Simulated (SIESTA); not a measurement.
A self-consistent single point of Bi2Te3 (R3m, 5 atoms in the cell) with SIESTA.

Level of theory: GGA PBE, numerical atomic orbitals DZ, PseudoDojo PBE standard norm-conserving potentials (rewritten from UPF to PSML) (SIESTA).

```xyz
5
Lattice="10.2929 -2.2010 0.0000 10.2929 2.2010 0.0000 9.8223 0.0000 3.7830" Properties=species:S:1:pos:R:3 pbc="T T T"
Bi    12.2128     0.0000     1.5194
Bi    18.2448     0.0000     2.2698
Te     0.0000     0.0000     0.0000
Te     6.3857     0.0000     0.7944
Te    24.0223     0.0000     2.9886
```

Reference input (self-consistent single point, DFT, GGA PBE, numerical atomic orbitals DZP, PseudoDojo PBE standard norm-conserving potentials (rewritten from UPF to PSML)): XC.functional = GGA; XC.authors = PBE; potentials = PseudoDojo PBE standard; PAO.BasisSize = DZP; PAO.EnergyShift = 0.01 Ry; MeshCutoff = 300 Ry; kgrid.MonkhorstPack = 3 3 3; OccupationFunction = FD; ElectronicTemperature = 0.01 eV; MaxSCFIterations = 150; SCF.Mixer.Method = Broyden; SCF.Mixer.Weight = 0.25. This run's input differs from it in these lines:

```diff
@@ -27,3 +27,3 @@
 XC.authors                   PBE
-PAO.BasisSize                DZP
+PAO.BasisSize                DZ
 PAO.EnergyShift              0.01 Ry
```

Output, abridged:

```
        iscf     Eharris(eV)        E_KS(eV)     FreeEng(eV)     dDmax    Ef(eV) dHmax(eV)
   scf:    1   -12998.036595   -12995.919196   -12995.919196  0.520647 -2.661804  3.799338
   scf:    2   -12995.589789   -12996.527379   -12996.527380  0.220898 -2.797241  2.554077
   scf:    3   -12996.957237   -12996.952612   -12996.952612  0.111947 -2.845705  1.100903
   scf:    4   -12997.026277   -12997.005223   -12997.005223  0.035036 -2.913126  0.481728
   scf:    5   -12997.011174   -12997.009227   -12997.009227  0.027345 -2.970129  0.175697
   [... 5 lines left out ...]
   scf:   11   -12997.010086   -12997.010086   -12997.010086  0.000024 -2.991677  0.000539
   scf:   12   -12997.010086   -12997.010086   -12997.010086  0.000019 -2.991649  0.000388
   scf:   13   -12997.010086   -12997.010086   -12997.010086  0.000013 -2.991630  0.000288
   scf:   14   -12997.010086   -12997.010086   -12997.010086  0.000009 -2.991620  0.000237
SCF Convergence by DM+H criterion
max |DM_out - DM_in|         :     0.0000087871
max |H_out - H_in|      (eV) :     0.0002372704
SCF cycle converged after 14 iterations

Using DM_out to compute the final energy and forces

siesta: E_KS(eV) =           -12997.0101

siesta: E_KS - E_eggbox =    -12997.0101

siesta: Atomic forces (eV/Ang):
     1   -0.791549    0.000000   -0.098475
     2    0.489352   -0.000000    0.060879
     3    0.102182   -0.000000    0.012712
     4   -0.632866   -0.000000   -0.078734
     5    0.833058    0.000000    0.103640
   Tot    0.000178   -0.000000    0.000022
   Max    0.833058
   Res    0.365282    sqrt( Sum f_i^2 / 3N )
   Max    0.833058    constrained

Stress tensor Voigt[x,y,z,yz,xz,xy] (kbar):      -11.25      -20.91      -20.76       -0.00        1.20        0.00
   [... lines left out ...]
siesta: FreeEng =    -12997.010086
siesta: Cell volume =        171.400923 Ang**3
siesta:          17.64211777        -30.54558335  kBar
   [... lines left out ...]
   5 16.022   1.881   0.018   1.395   1.396   1.505  -0.033  -0.034  -0.094
              1.997   1.997   1.998   1.997   1.998

mulliken: Qtot =       78.000

Mulliken Atomic Populations:
Atom #   charge [q] valence [e]  Species
     1     0.140317   14.859683  Bi
     2     0.139133   14.860867  Bi
     3    -0.227609   16.227609  Te
     4    -0.029601   16.029601  Te
     5    -0.022240   16.022240  Te
 Total    -0.000000
```

The run converged in 14 iterations. Against the reference run the pressure goes from 2.35 to 1.76 GPa, the largest force goes from 0.639 to 0.839 eV/Å and the gap on the mesh goes from 0.302 to 0.266 eV.

The starting cell has typed, rounded lattice constants, without a prior relaxation at this level. Its lattice was rescaled by up to half a per cent. One atom was moved a little off its site on purpose. Spin-orbit coupling is off. Values carry the incompleteness of an atom-centred basis.

Cost on one core of a shared machine: roughly 2 min.
